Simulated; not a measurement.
# InBiN2 (model structure, started from the ScAlN2 type, P3m1, No. 156, 4 atoms in the cell): band gap by level of theory

No measured value is used here.

```csv
level (code),value (eV)
LDA,0.00
PBE,0.00
r²SCAN,0.00
r²SCAN+SOC,0.00
HSE06,0.18
```

Computed values are for a static lattice. Levels without +SOC have no spin–orbit coupling; where heavier elements are present it shifts gaps, mostly down, and can invert bands. A gap of zero means that the bands touch or overlap; how far they overlap is not shown.  HSE06: PBE has no gap here, and a hybrid on a coarse mesh can open a false one. HSE06: the gap is read on the k mesh or supercell of the run alone and can be too large. Values are at the PBEsol cell. Cutoffs and k meshes differ between the levels. The program's density-functional and Hartree–Fock values are scalar-relativistic unless marked +SOC, with PAW data made under PBE.

A model structure was made by putting elements into a prototype or built by hand; it is no filed structure, need not be a known phase, and can be a saddle point held by its symmetry.

The program is a first-principles code.
